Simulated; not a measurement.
**The (100) surface of silicon, 2 pairs of surface atoms bonded, Cl on both atoms of one pair (paired Si at depth 0.0 Å) alone (bottom of the slab: built like the top, H on every dangling bond, free)**

Computed with PBE (plane waves to 420 eV, PAW).

Slab: 46 atoms, 15.8 Å thick at the start with caps and adatoms; k 4x4x1, smearing 0.025 eV, dipole-corrected; 8 atoms held, the rest relaxed; start symmetry kept, larger cells not searched; no spin, no spin-orbit, no U. It is one candidate, not shown to be the stable structure of the face.

```json
{
 "gap_of_the_slab_on_its_k_mesh": "0.66 eV",
 "highest_filled_level_below_the_top_vacuum_level": "5.73 eV",
 "energy_released_by_relaxation": "2.33 eV",
 "cost": "very roughly 16 core-minutes"
}
```
